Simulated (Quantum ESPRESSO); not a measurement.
# Input and output of a self-consistent single point for Ni (Fm-3m, 1 atom in the cell) (Quantum ESPRESSO)

Method of the run: PBEsol, GBRV 1.5 ultrasoft (PBESOL) pseudopotentials (plane waves; Quantum ESPRESSO).

This input was run:

```fortran
&control
  calculation = 'scf',
  prefix = 'scf',
  outdir = './out',
  pseudo_dir = './',
  tprnfor = .true.,
  tstress = .true.,
/
&system
  ibrav = 0,
  nat = 1,
  ntyp = 1,
  ecutwfc = 50,
  ecutrho = 400,
  occupations = 'smearing',
  smearing = 'gauss',
  degauss = 0.0099958,
  nspin = 2,
  starting_magnetization(1) = 0.111,
/
&electrons
  conv_thr = 1.0d-10,
  mixing_beta = 0.4,
/
ATOMIC_SPECIES
Ni    58.6934  ni_pbesol_v1.4.uspp.F.UPF
CELL_PARAMETERS angstrom
   0.000000000     1.720199000     1.720199000
   1.720199000     0.000000000     1.720199000
   1.720199000     1.720199000     0.000000000
ATOMIC_POSITIONS angstrom
Ni    0.000000000    0.000000000    0.000000000
K_POINTS automatic
11 11 11  0 0 0
```

Output (repeated stretches shortened):

```
     Message from routine setup:
     using ibrav=0 with symmetry is DISCOURAGED, use correct ibrav instead
     G-vector sticks info
     --------------------
     sticks:   dense  smooth     PW     G-vecs:    dense   smooth      PW
     Sum         583     295     97                 9377     3287     645

     bravais-lattice index     =            0
     lattice parameter (alat)  =       4.5972  a.u.
     unit-cell volume          =      68.7009 (a.u.)^3
     number of atoms/cell      =            1
     number of atomic types    =            1
     number of electrons       =        18.00
     number of Kohn-Sham states=           13
     kinetic-energy cutoff     =      50.0000  Ry
     charge density cutoff     =     400.0000  Ry
     scf convergence threshold =      1.0E-10
     mixing beta               =       0.4000
     number of iterations used =            8  plain     mixing
     Exchange-correlation= SLA  PW   PSX  PSC
                           (   1   4  10   8   0   0   0)

     crystal axes: (cart. coord. in units of alat)
               a(1) = (   0.000000   0.707107   0.707107 )
               a(2) = (   0.707107   0.000000   0.707107 )
               a(3) = (   0.707107   0.707107   0.000000 )

     reciprocal axes: (cart. coord. in units 2 pi/alat)
               b(1) = ( -0.707107  0.707107  0.707107 )
               b(2) = (  0.707107 -0.707107  0.707107 )
               b(3) = (  0.707107  0.707107 -0.707107 )

     ./ni_pbesol_v1.4.uspp.F.UPF
     Pseudo is Ultrasoft + core correction, Zval = 18.0
     Using radial grid of  865 points,  6 beta functions with:
     Q(r) pseudized with 10 coefficients,  rinner =    0.980   0.980   0.980
                                                       0.980   0.980

     atomic species   valence    mass     pseudopotential
     Ni               18.00    58.69340     Ni( 1.00)

     Starting magnetic structure
     atomic species   magnetization
     Ni              0.111

     48 Sym. Ops., with inversion, found

   Cartesian axes

     site n.     atom                  positions (alat units)
         1        Ni     tau(   1) = (   0.0000000   0.0000000   0.0000000  )

     number of k points=    56  Gaussian smearing, width (Ry)=  0.0100
                       cart. coord. in units 2pi/alat
        k(    1) = (   0.0000000   0.0000000   0.0000000), wk =   0.0007513
        k(    2) = (   0.0642824   0.0642824  -0.0642824), wk =   0.0060105
        k(    3) = (   0.1285649   0.1285649  -0.1285649), wk =   0.0060105
   [... 53 lines left out ...]

     Dense  grid:     9377 G-vectors     FFT dimensions: (  30,  30,  30)

     Smooth grid:     3287 G-vectors     FFT dimensions: (  24,  24,  24)

     Initial potential from superposition of free atoms

     starting charge      16.0000, renormalised to      18.0000

     Self-consistent Calculation

     iteration #  1     ecut=    50.00 Ry     beta= 0.40
     Davidson diagonalization with overlap
     ethr =  1.00E-02,  avg # of iterations =  4.5

     total energy              =    -333.89324374 Ry
     estimated scf accuracy    <      29.63252052 Ry

     total magnetization       =     0.46 Bohr mag/cell
     absolute magnetization    =     0.49 Bohr mag/cell

     iteration #  2     ecut=    50.00 Ry     beta= 0.40
     Davidson diagonalization with overlap
     ethr =  1.00E-02,  avg # of iterations =  3.0

     total energy              =    -341.55704431 Ry
     estimated scf accuracy    <       8.83698166 Ry

     total magnetization       =     0.00 Bohr mag/cell
     absolute magnetization    =     0.12 Bohr mag/cell

     iteration #  3     ecut=    50.00 Ry     beta= 0.40
     Davidson diagonalization with overlap
     ethr =  1.00E-02,  avg # of iterations =  2.0

     total energy              =    -343.07357050 Ry
     estimated scf accuracy    <       0.06363686 Ry

     total magnetization       =     0.77 Bohr mag/cell
     absolute magnetization    =     0.86 Bohr mag/cell

   [... 7 blocks of this kind left out ...]

     iteration # 11     ecut=    50.00 Ry     beta= 0.40
     Davidson diagonalization with overlap
     ethr =  1.22E-10,  avg # of iterations =  1.6

     total energy              =    -343.08841389 Ry
     estimated scf accuracy    <          2.6E-10 Ry

     total magnetization       =     0.58 Bohr mag/cell
     absolute magnetization    =     0.67 Bohr mag/cell

     iteration # 12     ecut=    50.00 Ry     beta= 0.40
     Davidson diagonalization with overlap
     ethr =  1.45E-12,  avg # of iterations =  2.0

     Magnetic moment per site  (integrated on atomic sphere of radius R)
     atom   1 (R=0.413)  charge= 16.6463  magn=  0.6176

     End of self-consistent calculation

     Number of k-points >= 100: set verbosity='high' to print the bands.

     the Fermi energy is    19.2460 ev

!    total energy              =    -343.08841389 Ry
     estimated scf accuracy    <          7.5E-11 Ry
     smearing contrib. (-TS)   =      -0.00107615 Ry
     internal energy E=F+TS    =    -343.08733774 Ry

     The total energy is F=E-TS. E is the sum of the following terms:
     one-electron contribution =    -183.47929978 Ry
     hartree contribution      =     104.10890603 Ry
     xc contribution           =     -35.22876732 Ry
     ewald contribution        =    -228.48817666 Ry

     total magnetization       =     0.58 Bohr mag/cell
     absolute magnetization    =     0.67 Bohr mag/cell

     convergence has been achieved in  12 iterations

     Forces acting on atoms (cartesian axes, Ry/au):

     atom    1 type  1   force =     0.00000000    0.00000000    0.00000000

     Total force =     0.000000     Total SCF correction =     0.000000

          total   stress  (Ry/bohr**3)                   (kbar)     P=       44.04
   0.00029936   0.00000000   0.00000000           44.04        0.00        0.00
   0.00000000   0.00029936   0.00000000            0.00       44.04        0.00
   0.00000000   0.00000000   0.00029936            0.00        0.00       44.04

   JOB DONE.
```

The run converged in 12 iterations.

The starting cell comes from a database of computed structures (which also holds hypothetical and non-ambient phases and stackings), without a prior relaxation at this level. Its lattice was rescaled by a random factor within 2.5 % of one. With one magnetic atom in the cell only a parallel order is possible. With a pressure of about 4 GPa the cell is away from its equilibrium volume at this level.
